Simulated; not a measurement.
Start from AlN in the wurtzite structure (space group P6_3mc, No. 186; a = 3.114 Å, c = 4.984 Å).

Now apply this change: a negative pressure, −1 GPa.

Levels (PAW): PBEsol (420 eV, no SOC); r2SCAN (500 eV, no spin-orbit coupling).

The geometry is relaxed with PBEsol.

- PBEsol lowest conduction level above the VBM at special points: Γ 4.05 eV; K 4.89 eV; L 5.16 eV; M 5.66 eV
- PBEsol pressure: -1.00 GPa
- PBEsol gap character: direct at Γ

Q: How does going to r2SCAN change the lowest conduction level above the VBM at special points, pressure and gap character?

A: The lowest conduction level above the VBM at special points goes from Γ 4.05 eV; K 4.89 eV; L 5.16 eV; M 5.66 eV to Γ 4.78 eV; K 5.69 eV; L 5.96 eV; M 6.43 eV; the pressure falls by 1.20 GPa (-1.00 GPa → -2.20 GPa); the gap character is still direct at Γ.

Single points use the geometry relaxed with PBEsol. Their cutoffs differ, which shifts pressures a little. Load acts through the strain it causes; cell and atoms are relaxed under it. No phonon test of stability was made.
